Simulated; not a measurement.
ZnO-ML on MoS2 (MoS2 trigonal-prismatic (1H); facing Zn atop S, held by symmetry; ZnO-ML a predicted or substrate-bound sheet, here free; layers strained to one cell), space group P3m1.

```yaml
crystal:
  lattice:
    - [3.15398, 0.00000, 0.00000]
    - [-1.57699, 2.73143, 0.00000]
    - [0.00000, 0.00000, 24.47000]
  atoms:
    - { symbol: S, position: [0.66667, 0.33333, 0.37363] }
    - { symbol: Mo, position: [0.33333, 0.66667, 0.43771] }
    - { symbol: S, position: [0.66667, 0.33333, 0.50156] }
    - { symbol: Zn, position: [0.66667, 0.33333, 0.62163] }
    - { symbol: O, position: [0.00000, 0.00000, 0.62453] }
```

All values below come from PBE+D3(BJ) (plane waves to 420 eV, PAW). No spin–orbit coupling; the runs are not spin-polarised; PBE gaps are too small against experiment. Its k-point mesh 12×12×1, Fermi–Dirac width 0.01 eV. A dipole correction is on.

List the levels next to the gap at Γ of this 1×1 cell's own zone (no folding), from the top of the valence band (the table ends after a fixed count of bands, which can cut a degenerate set).


```csv
band,E − E_v (eV)
v4,-2.686
v3,-1.439
v2,0.000
v1,0.000
c1,1.344
c2,1.344
c3,1.581
c4,1.581
```
